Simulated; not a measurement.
The starting structures come from a database of crystals and need not be the phases stable at ambient conditions.

```xyz
4
Lattice="3.8635 0.0000 0.0000 -1.9317 3.3459 0.0000 0.0000 0.0000 6.3414" Properties=species:S:1:pos:R:3 pbc="T T T"
Al     0.0000     2.2306     0.0004
Al     1.9317     1.1153     3.1712
P      0.0000     2.2306     2.3776
P      1.9317     1.1153     5.5483
```

Space group of this cell: P6_3mc, wurtzite. The cell is taken as given.

Calculation: PBEsol (plane waves, PAW).

The current runs along the normal of the first two printed vectors; no spin-orbit coupling. Scaled by the factor s: all lengths (ions clamped). Meshes 12×12×6 and 12×12 across the current in all rows.

```tsv
s	mean pressure (GPa)	slowest mid-gap decay constant κ (1/Å)
0.98	5.8	0.164
1.00	-0.1	0.156
1.02	-4.7	?
```

Take the slope of the slowest mid-gap decay constant κ against ln s from the two given rows, extrapolate to s = 1.02, and say what the run there gives.

Slope = (0.164 − 0.156) / ln 0.98 = -0.396 1/Å. The line gives 0.156 + (-0.396) × ln 1.02 = 0.148 1/Å. The run gives 0.146 1/Å, slightly under the line. The printed κ are rounded too coarsely to tell the size of this miss.
